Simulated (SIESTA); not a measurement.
## Worked example: self-consistent single point of InSb (R3m, 2 atoms in the cell) in SIESTA

Method of the run: LDA PW92, numerical atomic orbitals DZP, PseudoDojo LDA standard norm-conserving potentials (rewritten from UPF to PSML) (SIESTA).

The input file:

```
# files in the folder: In.psml Sb.psml (PseudoDojo LDA standard)
SystemName  InSb
SystemLabel insb

NumberOfAtoms                2
NumberOfSpecies              2
%block ChemicalSpeciesLabel
  1 49 In
  2 51 Sb
%endblock ChemicalSpeciesLabel
LatticeConstant              4.568306 Ang
%block LatticeVectors
     0.000000000    0.707106748    0.707106748
     0.707106748    0.000000000    0.707106748
     0.707106748    0.707106748    0.000000000
%endblock LatticeVectors
AtomicCoordinatesFormat      Ang
%block AtomicCoordinatesAndAtomicSpecies
     0.028865782    0.028865782    0.028865782  1
     1.615140000    1.615140000    1.615140000  2
%endblock AtomicCoordinatesAndAtomicSpecies

XC.functional                LDA
XC.authors                   PW92
PAO.BasisSize                DZP
PAO.EnergyShift              0.01 Ry
MeshCutoff                   350 Ry
%block kgrid.MonkhorstPack
    7   0   0  0.0
    0   7   0  0.0
    0   0   7  0.0
%endblock kgrid.MonkhorstPack
OccupationFunction           FD
ElectronicTemperature        10.0 meV

MaxSCFIterations             150
SCF.Mixer.Method             Pulay
SCF.Mixer.Weight             0.1
SCF.Mixer.History            8
SCF.DM.Tolerance             1.0E-05
Diag.ParallelOverK           true
WriteForces                  true
Charge.Mulliken              end
```

Log, with long lists cut:

```
reinit: Reading from file input.fdf

reinit: System Name: InSb
reinit: System Label: insb

coor:   Atomic-coordinates input format  =     Cartesian coordinates
coor:                                          (in Angstroms)

siesta: Atomic coordinates (Bohr) and species
siesta:      0.05455   0.05455   0.05455  1        1
siesta:      3.05217   3.05217   3.05217  2        2

siesta: System type = bulk

initatomlists: Number of atoms, orbitals, and projectors:      2    36    36

siesta: ******************** Simulation parameters ****************************
redata: Spin configuration                          = none
redata: Time-Reversal Symmetry                      = T
redata: Number of Atomic Species                    =        2
redata: Mesh Cutoff                                 =   350.0000 Ry
redata: Net charge of the system                    =     0.0000 |e|
redata: Min. number of SCF Iter                     =        0
redata: Max. number of SCF Iter                     =      150
redata: SCF convergence failure will abort job
redata: SCF mix quantity                            = Hamiltonian
redata: Mix DM or H after convergence               =   F
redata: Recompute H after scf cycle                 =   F
redata: Mix DM in first SCF step                    =   T
redata: No kicks to SCF
redata: DM Mixing Weight for Kicks                  =     0.5000
redata: Require Harris convergence for SCF          =   F
redata: Harris energy tolerance for SCF             =     0.000100 eV
redata: Require DM convergence for SCF              =   T
redata: DM tolerance for SCF                        =     0.000010
redata: Require EDM convergence for SCF             =   F
redata: EDM tolerance for SCF                       =     0.001000 eV
redata: Require H convergence for SCF               =   T
redata: Hamiltonian tolerance for SCF               =     0.001000 eV
   [... lines left out ...]
diag: Parallel distribution                         =     1 x     1
diag: Used triangular part                          = Lower
diag: Absolute tolerance                            =  0.100E-15
diag: Orthogonalization factor                      =  0.100E-05
diag: Memory factor                                 =  1.0000

superc: Internal auxiliary supercell:     5 x     5 x     5  =     125
superc: Number of atoms, orbitals, and projectors:    250   4500   4500

                        Single-point calculation

superc: Internal auxiliary supercell:     5 x     5 x     5  =     125
superc: Number of atoms, orbitals, and projectors:    250   4500   4500

outcell: Unit cell vectors (Ang):
        0.000000    3.230280    3.230280
        3.230280    0.000000    3.230280
        3.230280    3.230280    0.000000

outcell: Cell vector modules (Ang)   :    4.568306    4.568306    4.568306
outcell: Cell angles (23,13,12) (deg):     60.0000     60.0000     60.0000
outcell: Cell volume (Ang**3)        :     67.4141
new_DM -- step:     1
Initializing Density Matrix...

Attempting to read DM from file... Failed...
DM filled with atomic data:

InitMesh: MESH = 48 x 48 x 48 = 110592
InitMesh: Mesh cutoff (required, used) =   350.000   457.684 Ry

stepf: Fermi-Dirac step function
        iscf     Eharris(eV)        E_KS(eV)     FreeEng(eV)     dDmax    Ef(eV) dHmax(eV)
   scf:    1    -4269.570147    -4268.901531    -4268.901568  1.298793 -3.631615  3.869110
   scf:    2    -4269.083376    -4268.994129    -4268.994233  0.021729 -3.686752  3.220882
   scf:    3    -4269.332760    -4269.197881    -4269.197962  0.097737 -3.834523  0.649521
   scf:    4    -4269.203119    -4269.201463    -4269.201543  0.017818 -3.888500  0.376188
   scf:    5    -4269.205055    -4269.203997    -4269.204078  0.010196 -3.880523  0.034309
   scf:    6    -4269.203981    -4269.204003    -4269.204083  0.002366 -3.857725  0.085640
   scf:    7    -4269.204214    -4269.204128    -4269.204208  0.002418 -3.864225  0.003965
   scf:    8    -4269.204128    -4269.204128    -4269.204209  0.000126 -3.864288  0.000805
mix: Pulay -- inversion failed, > SVD [rank/size] 6 / 7
   scf:    9    -4269.204128    -4269.204128    -4269.204209  0.000021 -3.864242  0.000253
   scf:   10    -4269.204128    -4269.204128    -4269.204209  0.000008 -3.864256  0.000075
SCF Convergence by DM+H criterion
max |DM_out - DM_in|         :     0.0000084957
max |H_out - H_in|      (eV) :     0.0000747469
SCF cycle converged after 10 iterations

Using DM_out to compute the final energy and forces

siesta: E_KS(eV) =            -4269.2041

siesta: E_KS - E_eggbox =     -4269.2041

siesta: Atomic forces (eV/Ang):
     1   -0.215631   -0.215631   -0.215631
     2    0.216491    0.216491    0.216491
   Tot    0.000860    0.000860    0.000860
   Max    0.216491
   Res    0.216062    sqrt( Sum f_i^2 / 3N )
   Max    0.216491    constrained

Stress tensor Voigt[x,y,z,yz,xz,xy] (kbar):        2.09        2.09        2.09       -6.13       -6.13       -6.13
(Free)E + p*V (eV/cell)    -4269.2922
Target enthalpy (eV/cell)    -4269.2042

siesta: Program's energy decomposition (eV):
siesta: Ebs     =      -579.309083
siesta: Eions   =      5310.900166
siesta: Ena     =       497.231709
siesta: Ekin    =      2571.897861
siesta: Enl     =      -912.280133
siesta: Eso     =         0.000000
siesta: Edftu   =         0.000000
siesta: DEna    =        28.501597
siesta: DUscf   =         0.578689
siesta: DUext   =         0.000000
siesta: Ex      =     -1051.777731
siesta: Ec      =       -92.455954
siesta: Exc     =     -1144.233685
siesta: Eharris =     -4269.204128
siesta: Etot    =     -4269.204128
siesta: FreeEng =     -4269.204209

siesta: Atomic forces (eV/Ang):
siesta:      1   -0.215631   -0.215631   -0.215631
siesta:      2    0.216491    0.216491    0.216491
siesta: ----------------------------------------
siesta:    Tot    0.000860    0.000860    0.000860

siesta: Stress tensor (static) (eV/Ang**3):
siesta:     0.001305   -0.003827   -0.003827
siesta:    -0.003827    0.001305   -0.003827
siesta:    -0.003827   -0.003827    0.001305

siesta: Cell volume =         67.414063 Ang**3

siesta: Pressure (static):
siesta:                Solid            Molecule  Units
siesta:          -0.00001421         -0.00006958  Ry/Bohr**3
siesta:          -0.00130468         -0.00638867  eV/Ang**3
siesta:          -2.09032558        -10.23578007  kBar

mulliken: Atomic and Orbital Populations:

Species: In
Atom  Qatom  Qorb
               5s      5s      5py     5pz     5px     5py     5pz     5px
               4dxy    4dyz    4dz2    4dxz    4dx2-y2 5dxy    5dyz    5dz2
               5dxz    5dx2-y2
   1 13.507   0.999   0.214   0.404   0.404   0.404   0.207   0.207   0.207
              1.990   1.990   1.997   1.990   1.997   0.105   0.105   0.092

              0.105   0.092

Species: Sb
Atom  Qatom  Qorb
               5s      5s      5py     5pz     5px     5py     5pz     5px
               4dxy    4dyz    4dz2    4dxz    4dx2-y2 5dxy    5dyz    5dz2
               5dxz    5dx2-y2
   2 14.493   1.307   0.206   0.506   0.506   0.506   0.391   0.391   0.391
              2.006   2.006   2.007   2.006   2.007   0.061   0.061   0.037

              0.061   0.037

mulliken: Qtot =       28.000

Mulliken Atomic Populations:
Atom #   charge [q] valence [e]  Species
     1    -0.507114   13.507114  In
     2     0.507114   14.492886  Sb
 Total     0.000000
```

The run converged in 10 iterations.

The starting cell has typed, rounded lattice constants, without a prior relaxation at this level. Its lattice was rescaled by up to half a per cent. One atom was moved a little off its site on purpose. Values carry the incompleteness of an atom-centred basis. The run gives no clean gap (levels at the Fermi energy touch, overlap or are partly filled at this smearing), which alone does not show that the compound is a metal.
